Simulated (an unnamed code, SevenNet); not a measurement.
For α-phase Li₃N, the machine-learned potential SevenNet-l3i5 (trained on PBE and PBE+U data) gives:

- equilibrium lattice constant a: 3.652 Å
- lattice parameter c: 3.889 Å

**Question.** What does Hartree–Fock (unnamed code, plane waves, PAW) give for the same quantities?

**Answer.** 
- lattice constant a: 3.607 Å (decreases by 1.2 %)
- lattice parameter c: 3.866 Å (decreases by 0.6 %)

For comparison: lattice parameter c 3.866 Å (measured, temperature not stated, no zero-point or thermal correction; as tabulated in "Time-of-flight neutron diffraction study of Li3N at high temperature  Sample …).

Changes are worked out from the printed values.

Unless a cell is named, each level is at its own relaxed cell (SevenNet-l3i5 11.23, Hartree–Fock 10.89 Å³/atom).

The unnamed code's density-functional and Hartree–Fock values are scalar-relativistic unless marked +SOC, with PAW data made under PBE.
